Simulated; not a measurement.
Unnamed-code run on a (001) slab of Mg3Sb2 (cut from a parent of space group no. 164; 5 atoms in the cell): self-consistent single point.

Method of the run: PBE (plane waves, PAW; the unnamed code).

```
CELL_PARAMETERS angstrom
      4.54632     0.00000     0.00000
     -2.27316     3.93723     0.00000
      0.00000     0.00000    19.27649
ATOMIC_POSITIONS crystal
  Mg 0.00000 0.00000 0.50000
  Mg 0.33333 0.66667 0.36314
  Mg 0.66667 0.33333 0.63686
  Sb 0.33333 0.66667 0.58526
  Sb 0.66667 0.33333 0.41474
```

Reference input (self-consistent single point, DFT, PBE, plane waves, default PAW files): basis.ecutwfc = 30.9 Ry; kpoints.mp_grid.grid = 6 6 1; hamiltonian.xc = pbe; hamiltonian.pseudopotentials = {kind: paw} (the program's default PAW files); scf.occupations.method = fermi_dirac; scf.occupations.width = 0.0015 Ry. This run's input differs from it in these lines:

Unnamed-code input:
```diff
@@ -13,3 +13,3 @@
 basis:
-  ecutwfc: 30.9 Ry
+  ecutwfc: 15.4 Ry
 kpoints:
```

Output (repeated stretches shortened):

```
SCF iter   1: F=—  HF=-18724.365027 eV  |F-HF|=—  |Δ(HF+E_count)|=         —  Δρ=2.60e-2  dr2=1.11e0  ethr=1.77e-3  ⟨swp⟩=10.6  Hψ=1176  notcnv=0
all-band conjugate gradients solve this SCF's bands
preconditioner: auto → LDOS
SCF iter   2: F=—  HF=-18723.882657 eV  |F-HF|=—  |Δ(HF+E_count)|=   4.82e-1  Δρ=1.25e-2  dr2=4.33e-1  ethr=1.77e-3  ⟨swp⟩=3.0  Hψ=575  notcnv=0  defer=12
   [... lines left out ...]
SCF iter   6: F=—  HF=-18723.586267 eV  |F-HF|=—  |Δ(HF+E_count)|=   1.84e-5  Δρ=5.51e-5  dr2=5.11e-6  ethr=3.48e-7  ⟨swp⟩=2.0  Hψ=287  notcnv=0  defer=12
SCF iter   7: F=—  HF=-18723.586129 eV  |F-HF|=—  |Δ(HF+E_count)|=   1.38e-4  Δρ=1.87e-5  dr2=1.46e-6  ethr=8.52e-9  ⟨swp⟩=2.0  Hψ=464  notcnv=0  defer=12
SCF iter   8: F=—  HF=-18723.586130 eV  |F-HF|=—  |Δ(HF+E_count)|=   1.05e-6  Δρ=5.15e-6  dr2=1.03e-7  ethr=2.43e-9  ⟨swp⟩=2.0  Hψ=443  notcnv=0  defer=12
SCF iter   9: F=-18723.586130 eV  HF=-18723.586130 eV  |F-HF|=2.34e-8  |Δ(HF+E_count)|=   3.24e-7  Δρ=9.15e-7  dr2=5.59e-9  ethr=1.67e-10  ⟨swp⟩=12.7  Hψ=1013  notcnv=0
SCF 1 converged in 9 iterations: F = -18723.586130 eV  dr2 = 5.59e-9
Free energy (F): -18723.586130 eV
Internal energy: -18723.585591 eV  (E = F + TS)
E sigma→0 (E₀):  -18723.585861 eV
Entropy (-TS):   -0.000539 eV (-0.108 meV/atom)
Fermi energy:    0.668711 eV
--- Forces (eV/Å), atoms counted from 1 ---
  atom   1  Mg     0.00000000     0.00000000     0.00000000
  atom   2  Mg     0.00000000    -0.00000000     0.28697851
  atom   3  Mg    -0.00000000     0.00000000    -0.28697851
  atom   4  Sb     0.00000000     0.00000000     0.28339405
  atom   5  Sb    -0.00000000    -0.00000000    -0.28339405
--- Stress (GPa, compression-positive) ---
       -0.485608       0.000000       0.000000
        0.000000      -0.485608       0.000000
        0.000000       0.000000      -0.339774
  P = ⅓ Tr σ = -0.4370 GPa (-4.370 kbar)
  The stress holds the Pulay correction. Without it, at fixed plane waves, as pw.x and ABINIT print it: P = -48.4203 GPa
```

The run converged in 9 iterations. Against the reference run the free energy goes up by 3.47 eV/atom, the largest force goes from 0.455 to 0.287 eV/Å and the gap on the mesh goes from 0.208 to 0.159 eV.

The starting cell has typed, rounded lattice constants, without a prior relaxation at this level. The slab is cut from that crystal, and its faces are unrelaxed. Its lattice was rescaled by up to half a per cent. Spin-orbit coupling is off. The cutoff lies below the one recommended for these files.
